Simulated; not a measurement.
Take ZnCu2SnSe4 (space group I-4, No. 82; a = 5.6990 Å, c = 11.3822 Å) as the base.

Computed with r2SCAN, PAW, 500 eV (no spin-orbit coupling), earlier PAW set.

Base values:

- Lattice parameter a = 5.699 Å
- c/a ratio = 1.997

The change: full substitution Se → Br; the structure is relaxed again.

Tabulated Pauling electronegativity and covalent radius: Se 2.55, 1.20 Å; Br 2.96, 1.20 Å.

Task: How does this affect the lattice parameter a and c/a ratio?

Result: The lattice parameter a rises by 1.214 Å to 6.913 Å; the c/a ratio shrinks by 0.5417 to 1.456.

No phonon test of stability was made. As relaxed here, ZnCu2SnBr4 is a hypothetical phase, not in the database extracts checked. No Hubbard U is applied. The final runs are not spin-polarised. ZnCu2SnBr4 was relaxed within the parent's I-4 symmetry and kept it, but not the parent's bonding: the nearest Zn–Br distance is 3.35 Å, against 2.46 Å for Zn–Se in the base. The large change of cell reflects this rearrangement, not a difference in atomic size.
